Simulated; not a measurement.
**Response to strain in PtTe2**

Take PtTe2 (space group P-3m1, No. 164; a = 4.053 Å, c = 5.097 Å; layered; relaxed with 0.1 eV smearing) as the base. Axes: x lies along a and z along c of the hexagonal cell.

Strains are applied to the cell and any free atomic positions relax.

The values are results of plane-wave PAW DFT at the PBE-D3(BJ) level (unnamed code 420 eV), no SOC, not measurements.

Candidates:
(a) uniaxial strain ε_zz = +1.50 %
(b) uniaxial strain ε_zz = +2.50 %
(c) uniaxial strain ε_zz = +2.00 %

Notes on the quantities. energy relative to the base: free energy F.

**Question.** How far does each strain, with the in-plane cell held fixed, raise the energy relative to the base, in meV/atom? List them lowest first.

**Answer.** (a) uniaxial strain ε_zz = +1.50 % (+1.2 meV/atom), (c) uniaxial strain ε_zz = +2.00 % (+2.2 meV/atom), (b) uniaxial strain ε_zz = +2.50 % (+3.3 meV/atom)

No phonon test of stability was made. The final runs are not spin-polarised.
